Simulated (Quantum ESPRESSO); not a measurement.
# Worked example: self-consistent single point of AuBr (I4_1/amd, 8 atoms in the cell) in Quantum ESPRESSO

Level of theory: PBEsol, PseudoDojo standard norm-conserving (PBESOL) pseudopotentials (plane waves; Quantum ESPRESSO).

This input was run:

```fortran
&control
    calculation = 'scf'
    prefix = 'scf'
    outdir = './tmp'
    pseudo_dir = './'
    verbosity = 'high'
    tprnfor = .true.
    tstress = .true.
/
&system
    ibrav = 0
    nat = 8
    ntyp = 2
    ecutwfc = 80
    occupations = 'fixed'
    nbnd = 58
/
&electrons
    conv_thr = 1e-10
    mixing_beta = 0.5
/
ATOMIC_SPECIES
Au   196.9666  Au.upf
Br    79.9040  Br.upf
CELL_PARAMETERS bohr
  -6.774025650     6.774025650     8.662381723
   6.774025650    -6.774025650     8.662381723
   6.774025650     6.774025650    -8.662381723
ATOMIC_POSITIONS alat
Au    0.262242805    0.524485610    0.503020080
Au    0.000000000    0.262242805    0.167673360
Au   -0.262242805    0.524485610    0.503020080
Au    0.000000000    0.786728415    0.167673360
Br    0.524485610    0.000000000    0.600042593
Br    0.000000000    0.000000000    0.935389312
Br    0.000000000    0.000000000    0.405997567
Br    0.524485610    0.000000000    0.070650847
K_POINTS automatic
3 3 3  0 0 0
```

Output, abridged:

```
     Message from routine setup:
     using ibrav=0 with symmetry is DISCOURAGED, use correct ibrav instead
     G-vector sticks info
     --------------------
     sticks:   dense  smooth     PW     G-vecs:    dense   smooth      PW
     Sum        4223    4223   1153               153649   153649   21705

     bravais-lattice index     =            0
     lattice parameter (alat)  =      12.9156  a.u.
     unit-cell volume          =    1589.9775 (a.u.)^3
     number of atoms/cell      =            8
     number of atomic types    =            2
     number of electrons       =       104.00
     number of Kohn-Sham states=           58
     kinetic-energy cutoff     =      80.0000  Ry
     charge density cutoff     =     320.0000  Ry
     scf convergence threshold =      1.0E-10
     mixing beta               =       0.5000
     number of iterations used =            8  plain     mixing
     Exchange-correlation= PBESOL
                           (   1   4  10   8   0   0   0)

     crystal axes: (cart. coord. in units of alat)
               a(1) = (  -0.524486   0.524486   0.670693 )
               a(2) = (   0.524486  -0.524486   0.670693 )
               a(3) = (   0.524486   0.524486  -0.670693 )

     reciprocal axes: (cart. coord. in units 2 pi/alat)
               b(1) = (  0.000000  0.953315  0.745497 )
               b(2) = (  0.953315  0.000000  0.745497 )
               b(3) = (  0.953315  0.953315  0.000000 )

     ./Au.upf
     Pseudo is Norm-conserving + core correction, Zval = 19.0
     Using radial grid of 1340 points,  7 beta functions with:

     ./Br.upf
     Pseudo is Norm-conserving + core correction, Zval =  7.0
     Using radial grid of 1098 points,  6 beta functions with:

     atomic species   valence    mass     pseudopotential
     Au               19.00   196.96660     Au( 1.00)
     Br                7.00    79.90400     Br( 1.00)

   [... lines left out ...]
         2        Au     tau(   2) = (  0.3750000  0.1250000  0.2500000  )
         3        Au     tau(   3) = (  0.8750000  0.1250000  0.2500000  )
         4        Au     tau(   4) = (  0.8750000  0.1250000  0.7500000  )
         5        Br     tau(   5) = (  0.4473300  0.9473300  0.5000000  )
         6        Br     tau(   6) = (  0.6973300  0.6973300  0.0000000  )
         7        Br     tau(   7) = (  0.3026700  0.3026700  0.0000000  )
         8        Br     tau(   8) = (  0.0526700  0.5526700  0.5000000  )

     number of k points=     6
                       cart. coord. in units 2pi/alat
        k(    1) = (   0.0000000   0.0000000   0.0000000), wk =   0.0740741
        k(    2) = (   0.3177717   0.3177717   0.0000000), wk =   0.2962963
        k(    3) = (   0.3177717   0.0000000   0.2484990), wk =   0.5925926
        k(    4) = (   0.6355433   0.3177717   0.2484990), wk =   0.5925926
        k(    5) = (  -0.0000000  -0.0000000   0.4969981), wk =   0.1481481
        k(    6) = (  -0.0000000   0.6355433  -0.0000000), wk =   0.2962963

     Dense  grid:   153649 G-vectors     FFT dimensions: (  80,  80,  80)

     Initial potential from superposition of free atoms

     starting charge     103.9995, renormalised to     104.0000
     Self-consistent Calculation

     iteration #  1     ecut=    80.00 Ry     beta= 0.50
     Davidson diagonalization with overlap

---- Real-time Memory Report at c_bands before calling an iterative solver
           287 MiB given to the printing process from OS
           250 MiB allocation reported by mallinfo(arena+hblkhd)
------------------
     ethr =  1.00E-02,  avg # of iterations =  4.7

     Threshold (ethr) on eigenvalues was too large:
     Diagonalizing with lowered threshold

     Davidson diagonalization with overlap

---- Real-time Memory Report at c_bands before calling an iterative solver
           347 MiB given to the printing process from OS
           273 MiB allocation reported by mallinfo(arena+hblkhd)
------------------
     ethr =  2.74E-04,  avg # of iterations =  3.5

     total energy              =   -1305.00943506 Ry
     estimated scf accuracy    <       0.30203244 Ry

     iteration #  2     ecut=    80.00 Ry     beta= 0.50
     Davidson diagonalization with overlap

   [... lines left out ...]
------------------
     ethr =  9.80E-05,  avg # of iterations =  3.0

     total energy              =   -1305.10818150 Ry
     estimated scf accuracy    <       0.00335829 Ry

   [... 5 blocks of this kind left out ...]

     iteration #  9     ecut=    80.00 Ry     beta= 0.50
     Davidson diagonalization with overlap

---- Real-time Memory Report at c_bands before calling an iterative solver
           412 MiB given to the printing process from OS
           361 MiB allocation reported by mallinfo(arena+hblkhd)
------------------
     ethr =  1.56E-11,  avg # of iterations =  2.7

     total energy              =   -1305.10840500 Ry
     estimated scf accuracy    <          1.2E-09 Ry

     iteration # 10     ecut=    80.00 Ry     beta= 0.50
     Davidson diagonalization with overlap

---- Real-time Memory Report at c_bands before calling an iterative solver
           416 MiB given to the printing process from OS
           366 MiB allocation reported by mallinfo(arena+hblkhd)
------------------
     ethr =  1.16E-12,  avg # of iterations =  2.7
     End of self-consistent calculation

          k = 0.0000 0.0000 0.0000 ( 19241 PWs)   bands (ev):

   -98.0761 -98.0757 -98.0757 -98.0756 -49.6845 -49.6838 -49.6784 -49.6784
   -49.3080 -49.2960 -49.2960 -49.2897 -49.2403 -49.2367 -49.2367 -49.2330
    -9.4011  -9.1635  -8.7483  -8.7436   0.0560   0.0560   0.5869   0.8504
     1.8067   1.8067   2.2393   2.3060   2.5354   2.5354   2.9824   2.9824
     3.0878   3.2318   3.4715   3.5217   3.6284   3.7259   3.9448   4.0465
     4.0465   4.1462   4.1462   4.1888   4.2896   4.2896   4.7303   5.1136
     5.1136   5.6299   5.6299   6.1601   8.0853   8.1124   9.3573   9.9933
     9.9933  10.9452

     occupation numbers
     1.0000   1.0000   1.0000   1.0000   1.0000   1.0000   1.0000   1.0000
     1.0000   1.0000   1.0000   1.0000   1.0000   1.0000   1.0000   1.0000
     1.0000   1.0000   1.0000   1.0000   1.0000   1.0000   1.0000   1.0000
     1.0000   1.0000   1.0000   1.0000   1.0000   1.0000   1.0000   1.0000
     1.0000   1.0000   1.0000   1.0000   1.0000   1.0000   1.0000   1.0000
     1.0000   1.0000   1.0000   1.0000   1.0000   1.0000   1.0000   1.0000
     1.0000   1.0000   1.0000   1.0000   0.0000   0.0000   0.0000   0.0000
     0.0000   0.0000

          k = 0.3178 0.3178 0.0000 ( 19241 PWs)   bands (ev):

   -98.0760 -98.0758 -98.0757 -98.0757 -49.6830 -49.6824 -49.6799 -49.6797
   -49.3049 -49.2989 -49.2943 -49.2912 -49.2395 -49.2377 -49.2359 -49.2340
    -9.2410  -9.0727  -8.9124  -8.8664   0.2030   0.4297   0.4528   0.9759
     1.7849   1.8411   2.1064   2.1252   2.4201   2.4569   2.5686   2.8461
     2.8997   3.0389   3.5207   3.6268   3.9048   3.9871   4.0915   4.1323
     4.1685   4.1941   4.2293   4.3102   4.4422   4.5874   4.6034   4.7872
     4.9643   5.0683   5.6281   5.9161   8.4635   9.2522   9.2894   9.3766
     9.6049  11.0161

     occupation numbers
     1.0000   1.0000   1.0000   1.0000   1.0000   1.0000   1.0000   1.0000
     1.0000   1.0000   1.0000   1.0000   1.0000   1.0000   1.0000   1.0000
     1.0000   1.0000   1.0000   1.0000   1.0000   1.0000   1.0000   1.0000
     1.0000   1.0000   1.0000   1.0000   1.0000   1.0000   1.0000   1.0000
   [... lines left out ...]
     highest occupied, lowest unoccupied level (ev):     6.1601    8.0853
!    total energy              =   -1305.10840500 Ry
   [... lines left out ...]

     The total energy is the sum of the following terms:
     one-electron contribution =    -826.81841293 Ry
     hartree contribution      =     434.98884352 Ry
     xc contribution           =    -241.73950084 Ry
     ewald contribution        =    -671.53933475 Ry

     convergence has been achieved in  10 iterations

     Forces acting on atoms (cartesian axes, Ry/au):

     atom    1 type  1   force =     0.00000000    0.00000000    0.00000000
     atom    2 type  1   force =    -0.00000000   -0.00000000   -0.00000000
     atom    3 type  1   force =     0.00000000   -0.00000000   -0.00000000
     atom    4 type  1   force =     0.00000000    0.00000000    0.00000000
     atom    5 type  2   force =     0.00000000   -0.00000000    0.00793217
     atom    6 type  2   force =     0.00000000    0.00000000    0.00793217
     atom    7 type  2   force =     0.00000000    0.00000000   -0.00793217
     atom    8 type  2   force =     0.00000000    0.00000000   -0.00793217

     Total force =     0.015864     Total SCF correction =     0.000013

          total   stress  (Ry/bohr**3)                   (kbar)     P=      -13.35
  -0.00007828   0.00000000   0.00000000          -11.52        0.00        0.00
  -0.00000000  -0.00007828   0.00000000           -0.00      -11.52        0.00
  -0.00000000  -0.00000000  -0.00011566           -0.00       -0.00      -17.01

   JOB DONE.
```

The run converged in 10 iterations.

The starting cell comes from a database of computed structures (which also holds hypothetical and non-ambient phases and stackings), without a prior relaxation at this level. Spin-orbit coupling is off.

Cost on one core of a shared machine: roughly 80 s.
